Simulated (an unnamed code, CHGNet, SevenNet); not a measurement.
# Trigonal (anti-CdI2-type) Ta₂C: properties by level of theory

```json
[
 {"level (code)": "CHGNet-r²SCAN (CHGNet)", "equilibrium lattice constant a (Å)": "___", "c axis length (Å)": "___"},
 {"level (code)": "SevenNet-l3i5 (SevenNet)", "equilibrium lattice constant a (Å)": "3.129", "c axis length (Å)": "___"},
 {"level (code)": "PBEsol (unnamed code)", "equilibrium lattice constant a (Å)": "___", "c axis length (Å)": "4.921"}
]
```

Problem. Complete the blanks.

Solution. 
- CHGNet-r²SCAN (CHGNet), equilibrium lattice constant a (Å): 3.126
- CHGNet-r²SCAN (CHGNet), c axis length (Å): 4.943
- SevenNet-l3i5 (SevenNet), c axis length (Å): 4.965
- PBEsol (unnamed code), equilibrium lattice constant a (Å): 3.095

Caveats: the unnamed code's density-functional and Hartree–Fock values are scalar-relativistic unless marked +SOC, with PAW data made under PBE.

The computed numbers hold no vibrational or temperature effects.
